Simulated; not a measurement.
The complex Mg on the Ga site + 1 H in metastable zinc-blende GaN (the Ga site; H antibonding at the neighbour) and its isolated parts, with the Fermi level 0.80 eV above the valence-band maximum, each in its stable bound charge state.

These are PBE, PAW (plane waves to 420 eV) values and carry that method's errors. Set-up: 64-site cell; 2×2×2 shifted k-points; host gap 1.54 eV; charged states image-corrected; energies good to tenths of an eV; flagged in the runs: for some of the defects a doubtful potential alignment, a strain field that reaches the edge of the cell.

| defect | charge | E_f, elements as references (eV) |
|---|---|---|
| Mg on the Ga site | −1 | 0.39 |
| H interstitial [started in the void with 4Ga nearest; relaxed to a bond with one N, 1.04 Å] | +1 | 0.89 |
| Mg on the Ga site + 1 H [the Ga site; H antibonding at the neighbour] | 0 | 0.25 |

Binding energy, the parts less the complex: 0.39 + 0.89 − (0.25) = 1.03 eV, bound.
